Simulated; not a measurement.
Terminations of the (111)A surface of zinc-blende ZnSe (Zn plane on top), measured from the surface '2x2 with 2 H on 4 top atoms'. Atoms come from or go to: C: graphite, Cl: ½ Cl2(g), F: ½ F2(g), H: ½ H2(g), I: ½ I2(g), O: ½ O2(g), Se: trigonal Se, Si: silicon, Zn: hcp Zn. ΔE is the energy of forming the row's surface from that one (negative: more stable at these reservoirs); the vacuum level's shift is aligned on the shared bottom. No zero-point or thermal terms. These are constructed structures in small cells; real faces may alloy, dewet or reconstruct in larger ones, and not all known structures of the face are among them. Slabs of about 14 Å with all that they carry, Fermi-Dirac smearing of 0.025 eV. Bottom of the slabs: H caps. Relaxed from the named starts with such symmetry as they have, on meshes of like density; energies extrapolated to zero smearing; no spin-orbit coupling, no U. Spin-polarised runs, if any, are marked in brackets, and their order is one that fits the cell; the others ran without spin. A dash marks a value that is undefined for that row (no clear gap, or no work function of a gapped slab) or was not read reliably on its mesh.

The numbers are results of PBE (plane waves to 420 eV, PAW), not measurements.

```csv
surface,atoms added per 1x1,ΔE per 1x1 (eV),slab gap (eV),shift of the vacuum level (eV),work function (eV)
2x2 Zn adatom at T4,"-0.5 H, +0.25 Zn",0.31,0.46,-1.11,–
Cl on every top atom,"+1 Cl, -0.5 H",-1.08,–,1.71,8.10
2x2 O adatom at H3 (3 O–Zn bonds formed),"-0.5 H, +0.25 O",-0.26,1.26,-0.93,–
2x2 with 2 OH on 4 top atoms,+0.5 O,[?],1.44,0.48,–
OH on every top atom,"+0.5 H, +1 O",-1.89,–,1.38,7.72
2x2 Se adatom at T4 (1 Se–Se bonds broke),"-0.5 H, +0.25 Se",-0.18,0.99,-0.51,–
CH3 on every top atom,"+1 C, +2.5 H",-0.02,–,-0.11,5.93
2x2 Se adatom at T1,"-0.5 H, +0.25 Se",0.14,–,1.27,–
I on every top atom,"-0.5 H, +1 I",-0.88,–,-0.30,–
F on every top atom,"+1 F, -0.5 H",-2.12,–,3.88,10.27
2x2 Si adatom at H3,"-0.5 H, +0.25 Si",0.54,[?],-1.19,–
```

### Question
Some entries are withheld; supply them.

### Answer

- 2x2 with 2 OH on 4 top atoms, ΔE per 1x1 (eV): -1.31
- 2x2 Si adatom at H3, slab gap (eV): 0.37
